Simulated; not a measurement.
Band structure of GaCo (P1, 2 atoms in the cell).

```
CELL_PARAMETERS angstrom
      2.84723     0.00000     0.00000
      0.00000     2.84723     0.00000
      0.00000     0.00000     2.84723
ATOMIC_POSITIONS crystal
  Ga 0.50032 0.49863 0.50471
  Co 0.99968 0.00137 0.99529
```
Moments meant for the start (each program seeds them in its own way; μB, in the order of the atoms Ga Co): 0.0 3.0.

Method of the run: PBE, PAW files (plane waves).

Settings: kpoints.mp_grid.grid = 7 7 7; hamiltonian.xc = pbe; hamiltonian.pseudopotentials = {kind: paw} (the program's default PAW files); magnetization.spin_polarized = true; scf.occupations.method = fermi_dirac; scf.occupations.width = 0.0073 Ry; kpoints.band_path.npoints = 8.

The starting cell comes from a database of computed structures (which also holds hypothetical and non-ambient phases and stackings), without a prior relaxation at this level. Its atoms were displaced at random from the sites of space group no. 221. The starting moments vanished: the run ended non-magnetic, which need not be the lowest state. The program warned that a starting moment was not kept.

Levels in eV from the Fermi level, bands 12 to 19 of the first spin channel:
```tsv
point	12	13	14	15	16	17	18	19
Γ	-2.67	-0.76	-0.76	-0.76	5.30	5.30	5.30	11.19
X	-2.44	-1.83	-1.83	-0.76	0.13	10.92	10.95	11.67
M	-3.27	-2.57	-1.27	-1.27	-0.24	2.44	3.29	11.87
R	-4.28	-0.20	-0.20	0.86	3.87	3.87	3.88	4.94
```

Bands cross the Fermi level along this path, so the cell is metallic at this level.

The net moment of the cell came out as 0.00 μB.

Keys are those of the program.
